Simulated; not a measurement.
Band offsets of GaP less AlP at a (111) junction, both in the zinc blende type on the lattice of Si, plain interfaces, from a 4/5 superlattice relaxed at PBE. Every level ran on that geometry; hybrids on coarser meshes.

Methods: PBE (plane waves to 420 eV, PAW); PBE with spin-orbit coupling (plane waves to 420 eV, PAW); HSE06 (plane waves to 420 eV, PAW); HSE06 with spin-orbit coupling (plane waves to 420 eV, PAW). Geometries and values that name no level are of the first. Values not marked SOC have no spin–orbit coupling; PBE gaps are too small against experiment. Its k-point mesh 9×9×1, Fermi–Dirac width 0.01 eV. HSE06 ran on meshes of its own (6×6×2, 6×6×1); its edges and gaps are taken over the mesh and over extra points off it, mostly where PBE has its edges.

```
level                     valence offset (eV)  conduction offset (eV)  alignment
------------------------  -------------------  ----------------------  ---------
PBE                                     +0.49                   +0.47    type II
PBE+SOC                                 +0.49                   +0.47    type II
HSE06 edges, PBE line-up                    …                       …          …
HSE06                                       …                       …          –
HSE06+SOC                                   …                       …          …
```

Problem. Some entries are withheld; supply them.

Solution. 
- HSE06 edges, PBE line-up, valence offset (eV): +0.53
- HSE06 edges, PBE line-up, conduction offset (eV): +0.56
- HSE06 edges, PBE line-up, alignment: type II
- HSE06, valence offset (eV): +0.53
- HSE06, conduction offset (eV): +0.56
- HSE06+SOC, valence offset (eV): +0.54
- HSE06+SOC, conduction offset (eV): +0.56
- HSE06+SOC, alignment: type II

Against the last row, PBE's valence offset differs by -0.05 eV and its conduction offset by -0.09 eV (PBE less that row).
